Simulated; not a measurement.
A run: CsPbBr3 with a change (biaxial strain −0.60 %, plane normal [001], relaxed out of plane); PBE, no spin-orbit coupling.

Input:

Input:
```yaml
crystal:
  lattice:
    - [5.9667658242, 0, 0]
    - [0, 5.9667658242, 0]
    - [0, 0, 6.0207908669]
  atoms:
    - { symbol: Cs, position: [0, 0, 0] }
    - { symbol: Pb, position: [0.5, 0.5, 0.5] }
    - { symbol: Br, position: [0.5, 0, 0.5] }
    - { symbol: Br, position: [0, 0.5, 0.5] }
    - { symbol: Br, position: [0.5, 0.5, 0] }
basis: { ecutwfc: 420, ecutrho_ratio: 4, xc_grid: 2, fft_grid_basis: typed }
kpoints: { mp_grid: { grid: [6, 6, 6] } }
hamiltonian:
  xc: pbe
  dispersion: none
  pseudopotentials: { kind: paw }
scf: { occupations: { method: fermi_dirac, width: 0.05 } }
relax: { f_tol: 0.005, max_steps: 50, cell: { stress_tol: 0.01, fix: [a, b, gamma] } }
output: { forces: true, stress: true }
checkpoint: { write: state.ck, write_every: 1000 }
```

Output (explanatory and most iteration lines left out):

```
Relaxation: its limit of steps is 50 (relax.max_steps)
Pseudopotential: Cs, paw, valence charge 9
Pseudopotential: Pb, paw, valence charge 14
Pseudopotential: Br, paw, valence charge 7
Crystal: 5 atoms, lattice volume = 214.354 Å³
Basis set: ecut = 420 eV, 4165 PW (Γ), exchange–correlation on 80×80×90 points (8 copies of the dense FFT grid, shifted against one another)
Bands: 27, of which v1, the nominal top of the filled ones, is band 22 counted from 1 (21 counted from 0)
Symmetry: 16 space group operations
Space group: P4/mmm (ITA 123), of the structure as read, at distance tolerance 6.0e-5 Å
k-points: 40 of 216
Functional: x = pbe(κ = 0.804, μ = 0.2195149727645171), c = pbe(β = 0.06672455060314922)
SCF iter   1: F=—  HF=-25933.273615 eV  |F-HF|=—  |Δ(HF+E_count)|=         —  Δρ=4.87e-4  dr2=5.20e-4  ethr=1.77e-3  ⟨swp⟩=7.8  Hψ=5766  notcnv=0
SCF iter   2: F=—  HF=-25933.273363 eV  |F-HF|=—  |Δ(HF+E_count)|=   2.52e-4  Δρ=1.86e-4  dr2=9.50e-5  ethr=1.18e-6  ⟨swp⟩=3.2  Hψ=3093  notcnv=0  defer=2
SCF 1 converged in 6 iterations: F = -25933.273513 eV  dr2 = 1.65e-9
relax step   1: F+E_penalty+E_count = -25933.27351306 eV  Δ(F+E_penalty+E_count) = +0.000e0 eV  max|allowed force component| = 4.698e-29 eV/Å  Δτ_max = 0.0000 Å  P = +0.175 GPa  Ω = 214.354 Å³  fix = [a, b, gamma]  reactions: a +0.286, b +0.286 GPa  (6 SCF iters, dr2 threshold 1.00e-7 eV, accepted)
[... steps on the carried basis left out ...]
relax step   3: F+E_penalty+E_count = -25933.27355914 eV  Δ(F+E_penalty+E_count) = -1.716e-5 eV  max|allowed force component| = 2.021e-28 eV/Å  Δτ_max = 0.0000 Å  P = +0.196 GPa  Ω = 214.118 Å³  energy of the carried Pulay correction = +1.216e-5 eV  fix = [a, b, gamma]  reactions: a +0.293, b +0.293 GPa  (4 SCF iters, dr2 threshold 1.63e-9 eV, accepted)
Crystal: 5 atoms, lattice volume = 214.118 Å³
SCF iter   1: F=—  HF=-25933.273560 eV  |F-HF|=—  |Δ(HF+E_count)|=         —  Δρ=1.69e-6  dr2=2.84e-9  ethr=2.24e-7  ⟨swp⟩=3.6  Hψ=9173  notcnv=0
SCF iter   2: F=—  HF=-25933.273548 eV  |F-HF|=—  |Δ(HF+E_count)|=   1.25e-5  Δρ=7.47e-7  dr2=9.68e-10  ethr=6.46e-12  ⟨swp⟩=4.0  Hψ=3558  notcnv=0
SCF 4 converged in 5 iterations: F = -25933.273548 eV  dr2 = 1.65e-12
SCF converged after 5 iterations
Free energy (F): -25933.273548 eV
Internal energy: -25933.273548 eV  (E = F + TS)
E sigma→0 (E₀):  -25933.273548 eV
Fermi energy:    3.894538 eV
--- Forces (eV/Å), atoms counted from 1 ---
  atom   1  Cs    -0.00000000     0.00000000     0.00000000
  atom   2  Pb    -0.00000000    -0.00000000    -0.00000000
  atom   3  Br     0.00000000    -0.00000000    -0.00000000
  atom   4  Br    -0.00000000     0.00000000     0.00000000
  atom   5  Br    -0.00000000    -0.00000000    -0.00000000
--- Stress (GPa, compression-positive) ---
        0.293409       0.000000       0.000000
        0.000000       0.293409       0.000000
        0.000000       0.000000       0.000160
  P = ⅓ Tr σ = 0.1957 GPa (1.957 kbar)
--- Relaxed structure (3 steps of the walk, 3 accepted, 1 SCFs on fresh bases) ---
  cell:  # Å, volume = 214.1179 Å³
    - [5.9667658242, 0.0, 0.0]
    - [0.0, 5.9667658242, 0.0]
    - [0.0, 0.0, 6.014160207745909]
  atoms:
    - { symbol: Cs, position: [-2.521688989845091e-37, -5.673800232009926e-38, 0.0] }
    - { symbol: Pb, position: [0.49999999999999994, 0.49999999999999994, 0.5] }
    - { symbol: Br, position: [0.49999999999999994, 2.206477868411587e-38, 0.5] }
    - { symbol: Br, position: [1.2608444958619478e-37, 0.49999999999999994, 0.5] }
    - { symbol: Br, position: [0.49999999999999994, 0.49999999999999994, 0.0] }
```

Spin-orbit coupling, missing from the scalar runs, can matter with Pb. Whether these cells are dynamically stable was not tested. The cell was made from CsPbBr₃ in the cubic perovskite structure (space group Pm-3m, No. 221) by this change: biaxial strain −0.60 %, plane normal [001], relaxed out of plane. Many cubic perovskites are stable only at high temperature; tilts and polar distortions were not tested. This is not the structure that CsPbBr3 has at room temperature and ambient pressure.
